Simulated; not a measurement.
Band offsets of ZnS less AlP at a (11-20) junction, both in the wurtzite type (AlP and ZnS held in this type, which need not be the stable form) on the lattice of AlP, plain interfaces, from a 7/7 superlattice relaxed at PBE. Every level ran on that geometry; hybrids on coarser meshes.

Methods: PBE (plane waves to 420 eV, PAW); HSE06 (plane waves to 420 eV, PAW). Geometries and values that name no level are of the first. No spin–orbit coupling; PBE gaps are too small against experiment. Its k-point mesh 4×4×1, Fermi–Dirac width 0.01 eV. HSE06 ran on meshes of its own (3×3×5, 3×3×1); its edges and gaps are taken over the mesh and over extra points off it, mostly where PBE has its edges.

```csv
level,valence offset (eV),conduction offset (eV),alignment
PBE,-0.59,–,–
"HSE06 edges, PBE line-up",?,?,?
HSE06,?,?,–
```

Task: What belongs in the gaps?

Result: 
- HSE06 edges, PBE line-up, valence offset (eV): -0.85
- HSE06 edges, PBE line-up, conduction offset (eV): -0.38
- HSE06 edges, PBE line-up, alignment: type II
- HSE06, valence offset (eV): -0.85
- HSE06, conduction offset (eV): -0.38

Against the last row, PBE's valence offset differs by +0.26 eV (PBE less that row).
